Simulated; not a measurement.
Consider TaC in the rock salt structure (space group Fm-3m, No. 225; relaxed with 0.1 eV smearing).

```yaml
crystal:
  lattice:
    - [0.00000, 2.23115, 2.23115]
    - [2.23115, 0.00000, 2.23115]
    - [2.23115, 2.23115, 0.00000]
  atoms:
    - { symbol: C, position: [0.00000, 0.00000, 0.00000] }
    - { symbol: Ta, position: [0.50000, 0.50000, 0.50000] }
```

Cartesian axes are those of the cell as printed.

Method: Kohn–Sham DFT with the r2SCAN functional, run with PAW and 500 eV plane waves, without spin-orbit coupling.

Before the change:

The pressure comes out as 0.0 GPa.

Perturbation: biaxial strain −4.86 %, plane normal [111], relaxed out of plane (Cartesian); in-plane vectors clamped, the third vector and the atoms free.

Task: Estimate the effect on the energy relative to the base.

Result: The energy rises by 119 meV/atom.

Task: What happens to the ratio −ε⊥/ε∥?

Result: The ratio −ε⊥/ε∥ amounts to 0.76.

Task: Predict the new pressure.

Result: The pressure (mean of the normal stresses, compression positive) goes from zero to 25.0 GPa.

Whether these cells are dynamically stable was not tested. All final runs are without spin polarisation. An odd electron count without spin: TaC.
